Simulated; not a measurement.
A 32-atom cell of (Al,In)As started in the zinc blende structure, site fractions Al 0.250, In 0.750, short-range order -0.06 among the nearest mixed sites of the first mixed sublattice (0 is random, a negative value favours unlike neighbours), space group P1 at the end. The mixed sublattice has 16 sites.

The mixing enthalpy is taken against the end members in the zinc blende type, relaxed in the same cell and mesh.

Method: PBE (plane waves to 420 eV, PAW). Scalar-relativistic, without spin–orbit coupling; PBE gaps are too small against experiment. Its k-point mesh 3×3×3, Fermi–Dirac width 0.01 eV.

```tsv
cell	energy at zero smearing (eV)
AlAs	-86313.852
InAs	-167271.493
AlIn3As4	-147031.766
```

Problem. Work out the mixing enthalpy per mixed site and the interaction parameter Ω of a regular solution.

Solution. With x = 12/16 of the second end member, ΔH = [-147031.766 − 4/16 × (-86313.852) − 12/16 × (-167271.493)] / 16 = 19.8 meV against the separate end members. Ω = ΔH / x(1 − x) = 106 meV, which puts the top of the miscibility gap of this model at Ω / 2k = 610 K.
